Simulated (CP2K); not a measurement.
## A short convergence ladder for zinc-blende AlN (2 atoms in the cell, R3m with one atom displaced)

```xyz
2
Lattice="3.1126 0.0000 0.0000 1.5563 2.6956 0.0000 1.5563 0.8985 2.5414" Properties=species:S:1:pos:R:3 pbc="T T T"
Al     0.0408     0.0236     0.0167
N      1.5563     0.8985     0.6354
```

Base method: PBEsol, GPW, DZVP-MOLOPT-SR-GTH basis, GTH-PBE potentials (GTH_POTENTIALS) (CP2K 2026.2).

Base settings: CUTOFF = 400 Ry; REL_CUTOFF = 60 Ry; SMEAR/METHOD = FERMI_DIRAC; ELECTRONIC_TEMPERATURE = 580.23 K; KPOINTS/SCHEME = MONKHORST-PACK 4 4 4; GAMMA_CENTERED = T; XC_FUNCTIONAL = PBE:PBESOL; Al/BASIS_SET = DZVP-MOLOPT-SR-GTH-q3; Al/POTENTIAL = GTH-PBE-q3; N/BASIS_SET = DZVP-MOLOPT-SR-GTH-q5.

**The width of Fermi-Dirac smearing**

The mesh stays at the base's, so the ladder's end is converged at best in this setting alone.

Only quantities that move along the ladder and can be compared are tabulated; the gap is left out on so coarse a mesh.

```csv
ELECTRONIC_TEMPERATURE,free energy less the last step's (meV/atom),pressure (GPa),largest difference of a force vector from the last step's (eV/Å)
11604.5 K,-103.44,2.13,0.021
5802.26 K,-6.06,-0.32,0.004
2320.9 K,-0.01,-0.43,0.000
1160.45 K,0.00,-0.43,0.000
232.09 K,0.00,-0.43,0.000
```

Widest ELECTRONIC_TEMPERATURE that holds the free energy within 2 meV/atom of the last step, with all finer ones: 2320.9 K; the step before is off by 6.1 meV/atom.

Widest ELECTRONIC_TEMPERATURE that holds the pressure within 0.5 GPa of the last step, with all finer ones: 5802.26 K; the step before is off by 2.6 GPa.

Widest ELECTRONIC_TEMPERATURE that holds the forces within 0.01 eV/Å of the last step, with all finer ones: 5802.26 K; the step before is off by 0.021 eV/Å.

On the base run: the starting cell has typed, rounded lattice constants, without a prior relaxation at this level. Its lattice was rescaled by up to half a per cent. One atom was moved a little off its site on purpose. Values carry the incompleteness of an atom-centred basis. The potentials were made for another functional than the one used.
